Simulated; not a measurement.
The reference is Sb (space group R-3m, No. 166; a = 4.2657 Å, c = 10.6978 Å (hexagonal axes); relaxed with 0.1 eV smearing). Axes: x lies along a and z along c of the hexagonal cell.

Computed with PBEsol-D3(BJ)/PAW, no spin-orbit coupling.

Strains are applied to the cell and any free atomic positions relax.

One change was made to it. Results:

| quantity | base | after |
|---|---|---|
| shortest interatomic distance | 2.916 Å | 2.911 Å |
| energy relative to the base (free energy F) | 0 meV/atom | +0.1 meV/atom |

Question: Which change produced these results?
(A) strain tensor (xx, yy, zz, yz, xz, xy) = (−0.94, −0.58, +0.11, −1.67, +0.21, +0.05) %
(B) tensor shear ε_xz = +2.05 %
(C) uniaxial strain ε_yy = +2.14 %
(D) tensor shear ε_xy = +0.23 %

Answer: D, tensor shear ε_xy = +0.23 %. For comparison, the energy relative to the base in the other runs: strain tensor (xx, yy, zz, yz, xz, xy) = (−0.94, −0.58, +0.11, −1.67, +0.21, +0.05) % gives +6.2 meV/atom; uniaxial strain ε_yy = +2.14 % gives +4.0 meV/atom; tensor shear ε_xz = +2.05 % gives +7.7 meV/atom.

Whether these cells are dynamically stable was not tested.
